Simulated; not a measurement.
**(SiC)9/(AlN)1 wurtzite (11-20) superlattice on GaN (SiC held in this type, which need not be the stable form)**

A (11-20) superlattice of 9 layers of SiC and 1 of AlN (both in the wurtzite type), in-plane lattice that of GaN; the cell holds Si18C18Al2N2 (SiC held in this type, which need not be the stable form).

Level of theory: PBE (plane waves to 420 eV, PAW). No spin–orbit coupling; PBE gaps are too small against experiment. Its k-point mesh 4×5×2, Fermi–Dirac width 0.01 eV.

The period is 15.32 Å. The in-plane lattice vector is 5.574 Å and the strain of bulk SiC held on this lattice, in plane and along the normal is +4.08 and +3.34 %, then -0.90 %. The strain of bulk AlN held on this lattice, in plane and along the normal is +2.81 and +4.50 %, then -1.68 % and the PBE gap of the superlattice over the mesh and listed points off it comes out as 2.34 eV.

```yaml
crystal:
  lattice:
    - [5.57390, 0.00000, 0.00000]
    - [0.00000, 5.24372, 0.00000]
    - [0.00000, 0.00000, 15.31540]
  atoms:
    - { symbol: Si, position: [0.99475, 0.00415, 0.00032] }
    - { symbol: C, position: [0.99088, 0.37042, 0.00249] }
    - { symbol: Si, position: [0.67191, 0.50415, 0.00032] }
    - { symbol: C, position: [0.67579, 0.87042, 0.00249] }
    - { symbol: Si, position: [0.50251, 0.99736, 0.09952] }
    - { symbol: C, position: [0.49437, 0.37285, 0.09760] }
    - { symbol: Si, position: [0.16416, 0.49736, 0.09952] }
    - { symbol: C, position: [0.17229, 0.87285, 0.09760] }
    - { symbol: Si, position: [0.00030, 0.99913, 0.19891] }
    - { symbol: C, position: [0.99665, 0.37403, 0.20010] }
    - { symbol: Si, position: [0.66637, 0.49913, 0.19891] }
    - { symbol: C, position: [0.67001, 0.87403, 0.20010] }
    - { symbol: Si, position: [0.50033, 0.99889, 0.29957] }
    - { symbol: C, position: [0.49649, 0.37374, 0.29913] }
    - { symbol: Si, position: [0.16634, 0.49889, 0.29957] }
    - { symbol: C, position: [0.17018, 0.87374, 0.29913] }
    - { symbol: Si, position: [0.99986, 0.99929, 0.39944] }
    - { symbol: C, position: [0.99681, 0.37401, 0.39944] }
    - { symbol: Si, position: [0.66681, 0.49929, 0.39944] }
    - { symbol: C, position: [0.66985, 0.87401, 0.39944] }
    - { symbol: Si, position: [0.50033, 0.99889, 0.49930] }
    - { symbol: C, position: [0.49649, 0.37374, 0.49975] }
    - { symbol: Si, position: [0.16634, 0.49889, 0.49930] }
    - { symbol: C, position: [0.17018, 0.87374, 0.49975] }
    - { symbol: Si, position: [0.00030, 0.99913, 0.59997] }
    - { symbol: C, position: [0.99665, 0.37403, 0.59878] }
    - { symbol: Si, position: [0.66637, 0.49913, 0.59997] }
    - { symbol: C, position: [0.67001, 0.87403, 0.59878] }
    - { symbol: Si, position: [0.50251, 0.99736, 0.69936] }
    - { symbol: C, position: [0.49437, 0.37285, 0.70128] }
    - { symbol: Si, position: [0.16416, 0.49736, 0.69936] }
    - { symbol: C, position: [0.17229, 0.87285, 0.70128] }
    - { symbol: Si, position: [0.99475, 0.00415, 0.79856] }
    - { symbol: C, position: [0.99088, 0.37042, 0.79639] }
    - { symbol: Si, position: [0.67191, 0.50415, 0.79856] }
    - { symbol: C, position: [0.67579, 0.87042, 0.79639] }
    - { symbol: Al, position: [0.49953, 0.00909, 0.89944] }
    - { symbol: N, position: [0.51353, 0.39648, 0.89944] }
    - { symbol: Al, position: [0.16714, 0.50909, 0.89944] }
    - { symbol: N, position: [0.15313, 0.89648, 0.89944] }
```
